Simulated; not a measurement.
Consider a periodic stack without vacuum, rutile-type MgF2 (0 0 1) on zinc-blende InSb (0 0 1) (film strained to the substrate, faces as cut): substrate slab In4Sb4, film Mg8F16, surface cells [[1, 0], [1, 1]] and [[0, 1], [-1, 0]], film strained by -0.1 and -0.1 %, faces Sb/In and FMg/FMg as cut (like faces can put a slab off its formula). Its start:

```xyz
32
Lattice="4.6934 0.0000 -0.0161 0.0000 4.6934 0.0225 -0.0943 1.3054 27.6356" Properties=species:S:1:pos:R:3 pbc="T T T"
In    -0.0007     4.4655     6.1653
In     2.7020     3.1774     2.8110
In     1.0314     4.6613    12.3656
In     2.1443     2.3487     9.4927
Sb     0.3514     2.0870     4.4060
Sb     1.2778     5.5363     1.9842
Sb    -0.1801     2.3272    11.2624
Sb     2.3717     4.7029     7.8428
Mg     1.4541     2.8350    16.9511
Mg     3.7911     5.1956    15.8063
F      2.8510     1.4371    17.1592
F      0.4265     1.8130    15.4945
F      2.4785     3.8695    15.4907
F      0.0583     4.2308    17.1726
Mg     1.4702     2.8086    20.1254
Mg     3.8110     5.1669    18.7330
F      2.8884     1.3882    20.2020
F      0.5318     1.8946    18.5765
F      2.3909     3.7515    18.5800
F      0.0508     4.2269    20.2203
Mg     1.4827     2.7816    23.1866
Mg     3.8233     5.1409    21.7883
F      2.9004     1.3622    23.3019
F      0.5490     1.8690    21.6827
F      2.4013     3.7223    21.6875
F      0.0613     4.1963    23.3204
Mg     1.4898     2.7582    26.1280
Mg     3.8356     5.1117    24.9563
F      2.8246     1.4401    26.3777
F      0.5422     1.8182    24.7355
F      2.4319     3.7175    24.7419
F      0.1704     4.0838    26.3996
```

The start was prepared with a machine-learned potential, and the result is one local minimum, with the in-plane cell held and forces under 0.04 eV/Å; the film can end far from its bulk form.

All values below come from PBE (plane waves to 420 eV, PAW). No spin–orbit coupling; the runs are not spin-polarised. Its k-point mesh 5×5×1, Fermi–Dirac width 0.05 eV.

Predict the relaxed interface.

The interface area is 22.0 Å². The period is 25.85 Å and the gaps between the outermost planes at the two interfaces comes out as 2.29 and 2.84 Å. The Mg–Sb contacts across the interfaces within 1.22 times the sum of covalent radii is 2, mean 3.11 Å and the two interfaces comes out as unlike, so that offsets are their mean.
